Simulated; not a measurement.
```yaml
crystal:
  lattice:
    - [3.86785, 0.00002, -0.02351]
    - [3.86795, 5.46991, 0.01954]
    - [-1.76704, -0.25623, 24.83260]
  atoms:
    - { symbol: Si, position: [0.29582, 0.54817, 0.10692] }
    - { symbol: Si, position: [0.54627, 0.79259, 0.10706] }
    - { symbol: Si, position: [0.27978, 0.03981, 0.02977] }
    - { symbol: Si, position: [0.48797, 0.29880, 0.02964] }
    - { symbol: Si, position: [0.37086, 0.54731, 0.26155] }
    - { symbol: Si, position: [0.62112, 0.79697, 0.26164] }
    - { symbol: Si, position: [0.33226, 0.04755, 0.18400] }
    - { symbol: Si, position: [0.58435, 0.29508, 0.18389] }
    - { symbol: Si, position: [0.44524, 0.55017, 0.41699] }
    - { symbol: Si, position: [0.69769, 0.79743, 0.41715] }
    - { symbol: Si, position: [0.40855, 0.04817, 0.33951] }
    - { symbol: Si, position: [0.65877, 0.29779, 0.33938] }
    - { symbol: Si, position: [0.53355, 0.55047, 0.57001] }
    - { symbol: Si, position: [0.76036, 0.79921, 0.57027] }
    - { symbol: Si, position: [0.48282, 0.05296, 0.49398] }
    - { symbol: Si, position: [0.73495, 0.29604, 0.49370] }
    - { symbol: Sr, position: [0.72479, 0.16750, 0.68727] }
    - { symbol: Ti, position: [0.72407, 0.66752, 0.68947] }
    - { symbol: O, position: [0.81883, 0.42845, 0.62894] }
    - { symbol: O, position: [0.54173, 0.91738, 0.62998] }
    - { symbol: O, position: [0.21921, 0.66787, 0.69523] }
    - { symbol: Sr, position: [0.27496, 0.66798, 0.80141] }
    - { symbol: Ti, position: [0.27508, 0.16774, 0.80036] }
    - { symbol: O, position: [0.47984, 0.92107, 0.74345] }
    - { symbol: O, position: [0.01305, 0.40947, 0.74235] }
    - { symbol: O, position: [0.77271, 0.16846, 0.80030] }
    - { symbol: Sr, position: [0.82607, 0.16950, 0.90681] }
    - { symbol: Ti, position: [0.83055, 0.66924, 0.91550] }
    - { symbol: O, position: [0.04360, 0.41655, 0.85740] }
    - { symbol: O, position: [0.55583, 0.92321, 0.85789] }
    - { symbol: O, position: [0.32412, 0.66926, 0.90655] }
    - { symbol: O, position: [0.50448, 0.91495, 0.97130] }
    - { symbol: O, position: [0.20880, 0.42171, 0.97098] }
```

The first 16 atoms are the substrate (Si), the rest the film (SrTiO3-c).

These are PBE (plane waves to 420 eV, PAW) values and carry that method's errors. Scalar-relativistic, without spin–orbit coupling; PBE gaps are too small against experiment. Its k-point mesh 7×4×1, Fermi–Dirac width 0.05 eV.

Describe the bonding at the interfaces.

A periodic stack without vacuum, cubic SrTiO3 (1 1 0) on silicon (1 1 0) (film strained to the substrate, started from cuts of the bulks and a machine-learned relaxation; slabs Si16 and Sr3Ti3O11, which can lie off the formulas): substrate slab Si16, film Sr3Ti3O11, surface cells [[0, -1], [1, -1]] and [[1, 0], [1, 1]], film strained by -1.8 and -1.8 %, outermost planes Si/Si and O/O as cut, which need not be the usual terminations and can put a slab off its formula.
* **interface area**: 21.2 Å²
* **period**: 24.82 Å
* **heights between the nearest atoms of the two slabs at the two interfaces**: 1.46 and 1.45 Å
* **Si–Sr contacts across the interfaces within 1.22 times the sum of covalent radii**: 4, mean 3.50 Å
* **O–Si contacts across the interfaces within 1.22 times the sum of covalent radii**: 4, mean 1.69 Å
* **Si–Ti contacts across the interfaces within 1.22 times the sum of covalent radii**: 2, mean 3.18 Å
* **spin-polarised check at this geometry**: falls back to no moment
* **slope of the mean potential energy in the substrate**: +1.7 MV/cm × e
